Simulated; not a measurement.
Consider a (001) superlattice of 1 unit cells of SrTiO3 and 6 of KTaO3 (both in the cubic perovskite type), in-plane lattice that of SrTiO3; the cell holds Sr1O21Ti1K6Ta6 (untilted, as the cell's symmetry holds it, where a distortion can lie lower). Its two interfaces differ, TiO2 against KO and TaO2 against SrO, so the cell is polar along the normal, and its ions and period are relaxed in that state.

All values below come from PBE (plane waves to 420 eV, PAW). No spin–orbit coupling; the runs are not spin-polarised. Its k-point mesh 9×9×2, Fermi–Dirac width 0.05 eV.

Question: Predict its period.

Answer: period: 29.03 Å
in-plane lattice vector: 3.936 Å
in-plane strain of KTaO3 on this lattice: -2.19 %
In the KTaO3 layers, cations and oxygens shift apart along the normal, so elastic strain of non-polar KTaO3 alone doesn't give the period.
